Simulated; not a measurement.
Worked example: self-consistent single point of a (001) slab of Sn (cut from a parent of space group no. 227; 4 atoms in the cell) in the unnamed code.

Method of the run: PBE (plane waves, PAW; the unnamed code).

```
Sn
1.0
    4.63313     0.00000     0.00000
   -4.63313     4.63313     0.00000
    0.00000     0.00000    16.92750
Sn
4
Cartesian
  0.00000   0.00000   7.64250
  2.31656   0.00000   6.00000
 -2.31656   2.31656  10.92750
  0.00000   2.31656   9.28500
```

Reference input (self-consistent single point, DFT, PBE, plane waves, default PAW files): basis.ecutwfc = 420 eV; kpoints.mp_grid.grid = 10 10 1; hamiltonian.xc = pbe; hamiltonian.pseudopotentials = {kind: paw} (the program's default PAW files); scf.occupations.method = cold; scf.occupations.width = 0.2 eV. This run's input differs from it in these lines:

Unnamed-code input:
```diff
@@ -11,3 +11,3 @@
 basis:
-  ecutwfc: 420.0 eV
+  ecutwfc: 210.0 eV
 kpoints:
```

Output (repeated stretches shortened):

```
SCF iter   1: F=—  HF=-24081.765991 eV  |F-HF|=—  |Δ(HF+E_count)|=         —  Δρ=2.15e-2  dr2=7.88e-1  ethr=1.77e-3  ⟨swp⟩=6.4  Hψ=5047  notcnv=0
all-band conjugate gradients solve this SCF's bands
preconditioner: auto → LDOS
SCF iter   2: F=—  HF=-24081.449442 eV  |F-HF|=—  |Δ(HF+E_count)|=   3.17e-1  S|Δr|=    0.00e0  Δρ=1.27e-2  dr2=4.78e-1  ethr=1.41e-3  ⟨swp⟩=2.6  Hψ=2740  notcnv=0  defer=27
   [... lines left out ...]
SCF iter   6: F=—  HF=-24081.138742 eV  |F-HF|=—  |Δ(HF+E_count)|=   9.69e-5  S|Δr|=    0.00e0  Δρ=5.24e-5  dr2=2.02e-5  ethr=1.28e-7  ⟨swp⟩=2.0  Hψ=2237  notcnv=0  defer=27
SCF iter   7: F=—  HF=-24081.138742 eV  |F-HF|=—  |Δ(HF+E_count)|=   2.19e-7  S|Δr|=    0.00e0  Δρ=1.25e-5  dr2=1.21e-6  ethr=3.61e-8  ⟨swp⟩=2.0  Hψ=1866  notcnv=0  defer=27
SCF iter   8: F=-24081.138743 eV  HF=-24081.138743 eV  |F-HF|=5.62e-8  |Δ(HF+E_count)|=   3.71e-7  S|Δr|=    0.00e0  Δρ=3.10e-6  dr2=6.32e-8  ethr=1.79e-10  ⟨swp⟩=8.0  Hψ=6546  notcnv=0
SCF 1 converged in 8 iterations: F = -24081.138743 eV  dr2 = 6.32e-8
Stability not checked (fill_not_monotonic)
Free energy (F): -24081.138743 eV
Internal energy: -24081.165997 eV  (E = F + TS)
E sigma→0 (E₀):  -24081.147828 eV
Entropy (-TS):   0.027254 eV (6.814 meV/atom)
Fermi energy:    0.046047 eV
--- Forces (eV/Å), atoms counted from 1 ---
  atom   1  Sn     0.00000000     0.00000000    -0.27156814
  atom   2  Sn     0.00000000     0.00000000     0.08896819
  atom   3  Sn     0.00000000     0.00000000    -0.08896819
  atom   4  Sn     0.00000000     0.00000000     0.27156814
--- Stress (GPa, compression-positive) ---
       -0.428294       0.000000       0.000000
        0.000000      -0.482721       0.000000
        0.000000       0.000000       0.039508
  P = ⅓ Tr σ = -0.2905 GPa (-2.905 kbar)
  The stress holds the Pulay correction. Without it, at fixed plane waves, as pw.x and ABINIT print it: P = -35.7862 GPa
```

The run converged in 8 iterations. Against the reference run the free energy goes up by 3.36 eV/atom and the largest force goes from 0.301 to 0.272 eV/Å. The forces on the outermost atoms (2 and 3) change sign: on atom 3 from 0.128 to -0.089 eV/Å along z. The pressure changes sign too, from 0.27 to -0.29 GPa. Forces and stress are thus not converged at 210 eV.

The starting cell comes from a database of computed structures (which also holds hypothetical and non-ambient phases and stackings), without a prior relaxation at this level. The slab is cut from that crystal, and its faces are unrelaxed. Its lattice was rescaled in the plane by a random factor within 2.5 % of one. The cutoff lies below the one recommended for these files.
